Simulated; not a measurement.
Starting structure for a constructed model of the (100) surface of fcc Pt, a layer of W in place of the second plane (bottom of the slab: a bare face, its two planes held).

```xyz
6
Lattice="2.8072 0.0000 0.0000 0.0000 2.8072 0.0000 0.0000 0.0000 26.5000" Properties=species:S:1:pos:R:3 pbc="T T T"
Pt     1.4036     1.4036     8.1315
Pt     0.0000     0.0000    10.1165
Pt     1.4036     1.4036    12.1015
Pt     0.0000     0.0000    14.0865
W      1.4036     1.4036    16.2275
Pt     0.0000     0.0000    18.3685
```

Method: PBE (plane waves to 420 eV, PAW).

Model: 6-atom slab, 10.2 Å thick at the start (thin: gaps and levels are the slab's own), 13x13x1 mesh, Fermi-Dirac 0.1 eV, dipole correction, 2 atoms held, the rest relaxed; held to the start's symmetry, so lower structures may exist; no spin, no spin-orbit, no U. Held atoms (counted from 1): 1, 2.

Question: Which atoms move most when this structure relaxes, how far, and what energy is gained?

Answer: the energy falls by 0.65 eV. It is one candidate, not shown to be the stable structure of the face. Moves over a fifth of the largest (Å, atoms counted from 1):

```json
[
 {"atom": "Pt6", "Δx": "0.00", "Δy": "0.00", "Δz": "-0.42"},
 {"atom": "Pt4", "Δx": "0.00", "Δy": "0.00", "Δz": "0.12"},
 {"atom": "W5", "Δx": "0.00", "Δy": "0.00", "Δz": "-0.12"}
]
```

Path of the relaxation:

| step | E − E_final (eV) | largest force component (eV/Å) |
|---|---|---|
| 1 | 0.649 | 2.221 |
| 2 | 0.096 | 0.778 |
| 3 | 0.004 | 0.134 |
| 4 | 0.000 | 0.012 |
| 5 | 0.000 | 0.012 |
